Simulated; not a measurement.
Response to strain in Nb2O5

Take Nb₂O₅ (space group C2/m, No. 12; a cell from a computed database, its experimental status unchecked) as the base.

```xyz
7
Lattice="6.4336 -1.9102 0.0000 6.4336 1.9102 0.0000 -0.0460 0.0000 3.9598" Properties=species:S:1:pos:R:3 pbc="T T T"
Nb    10.9374     0.0000     3.7109
Nb     1.8837     0.0000     0.2489
O     10.9290     0.0000     1.9276
O      1.8920     0.0000     2.0322
O      0.0000     0.0000     0.0000
O      8.8118     0.0000     0.0151
O      4.0093     0.0000     3.9447
```

Cartesian axes are those of the cell as printed.

Strains are applied to the cell and any free atomic positions relax; under biaxial strain the out-of-plane vector relaxes too.

All numbers come from PBEsol (PAW, without spin-orbit coupling), earlier PAW set.

```tsv
change	smallest direct gap	shortest interatomic distance	band gap
base	2.91 eV	1.783 Å	2.19 eV
biaxial strain −3.01 %, plane normal [001], relaxed out of plane	3.19 eV	1.762 Å	2.39 eV
biaxial strain −0.98 %, plane normal [001], relaxed out of plane	3.01 eV	1.776 Å	2.30 eV
isotropic strain −1.30 %	2.88 eV	1.784 Å	2.16 eV
isotropic strain −0.98 %	2.90 eV	1.784 Å	2.16 eV
isotropic strain −0.55 %	___	1.784 Å	___
uniaxial strain ε_yy = −0.19 %	2.91 eV	1.783 Å	2.19 eV
uniaxial strain ε_zz = −1.79 %	2.76 eV	1.795 Å	2.02 eV
```

**Question.** Complete the table.

**Answer.** 
- isotropic strain −0.55 %, smallest direct gap: 2.94 eV
- isotropic strain −0.55 %, band gap: 2.17 eV

Whether these cells are dynamically stable was not tested.
